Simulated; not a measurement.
**F on the 1x1 (110) surface of 3C silicon carbide (cut with top plane C + Si), one in a 2x2 cell, started at the site 'top C'**

All values below come from PBE (plane waves to 420 eV, PAW).

Slab: 49 atoms, 7.7 Å thick at the start under the adsorbate (thin: gaps and levels are the slab's own); k 3x3x1, smearing 0.01 eV, dipole-corrected; 24 atoms held, the rest relaxed; start symmetry kept, larger cells not searched; spin-polarised, ending with about 0.1 μB a cell, a value that depends on the mesh; orders that need a larger cell were not tried, no spin-orbit, no U, no dispersion correction. The slab shows no gap on its mesh. At the end it is bonded to C. In PBE this state lies 1.75 eV over the lowest of the starts that converged ('bridge C-Si (span 3.9 Å)').

```yaml
adsorption energy against ½ F2(g): -2.41 eV
work_function_of_the_top_face: 4.36 eV
change_of_the_step_from_the_bottom_to_the_top_vacuum_level_against_the_clean_slab: -0.50 eV
energy_released_by_relaxation: 1.60 eV
height of the binding atom over the mean of the host atoms within 0.3 Å of the top one: 1.171 Å
nearest_host_atoms_of_the_binding_atom: C at 1.41 Å, Si at 2.72 Å, Si at 2.77 Å
largest_move_of_a_host_atom: 0.11 Å
note: the adsorbate left its starting site by 0.9 Å
cost: around 18 core-minutes (rough)
```

A negative adsorption energy means that the adsorbate is more stable on the surface than in its reference.
